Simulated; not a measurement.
Some atoms of an NVE trajectory of composition Si7Ge, cell Si56Ge8, a melt well above its liquidus, held hotter still first [in the run: it was liquid; mean temperature 2222 K (target 2310 K); density 2.70 g/cm³]; time step 1.5 fs, velocity Verlet. All values below come from PBE (plane waves, PAW). On the run's last frame a denser k-mesh moved the forces by 0.078 eV/Å rms, the static pressure by 0.03 GPa and the free energy by 1 meV/atom, which is about how far such values are converged.

| atom | mass (u) | x y z (Å) | v (Å/fs) | F (eV/Å) |
|---|---|---|---|---|
| Si5 | 28.085 | -7.09390 4.20150 -7.89892 | -0.003797 0.012049 -0.002733 | 0.1494 -0.0819 1.2886 |
| Si22 | 28.085 | 9.65600 4.83092 9.23893 | -0.004591 -0.001165 0.001875 | -2.5777 1.0617 0.1213 |
| Si23 | 28.085 | 14.09136 -1.23368 4.87364 | 0.004038 -0.003741 -0.000686 | -0.5977 -0.1077 -2.4535 |
| Si25 | 28.085 | 0.40283 -0.55798 8.31693 | -0.002032 0.014950 -0.011416 | -0.8083 -0.2964 -0.4066 |
| Si39 | 28.085 | -2.93273 13.60281 8.18201 | 0.001853 0.009063 -0.006787 | -0.1787 -0.2309 0.8155 |
| Si54 | 28.085 | 5.62422 7.59814 -5.39271 | 0.007649 0.007390 0.000329 | 0.3796 -0.1383 -1.0105 |
| Ge59 | 72.630 | 11.49660 9.52403 5.96959 | 0.002494 0.005331 0.001930 | 0.2694 0.5169 -0.4589 |
| Ge60 | 72.630 | -4.65256 10.89195 7.64018 | -0.001230 -0.000603 0.003424 | 0.1358 0.1291 0.8056 |

Task: Give their positions one step later.

Result: x' = x + vΔt + FΔt²/(2m), with 1 eV/(Å·u) = 0.0096485 Å/fs².
```json
[
 {"atom": "Si5", "x' y' z' (Å)": "-7.09954 4.21954 -7.90252"},
 {"atom": "Si22", "x' y' z' (Å)": "9.64812 4.82958 9.24179"},
 {"atom": "Si23", "x' y' z' (Å)": "14.09719 -1.23934 4.87166"},
 {"atom": "Si25", "x' y' z' (Å)": "0.39947 -0.53567 8.29964"},
 {"atom": "Si39", "x' y' z' (Å)": "-2.93002 13.61631 8.17215"},
 {"atom": "Si54", "x' y' z' (Å)": "5.63584 7.60917 -5.39261"},
 {"atom": "Ge59", "x' y' z' (Å)": "11.50039 9.53211 5.97242"},
 {"atom": "Ge60", "x' y' z' (Å)": "-4.65439 10.89107 7.64543"}
]
```
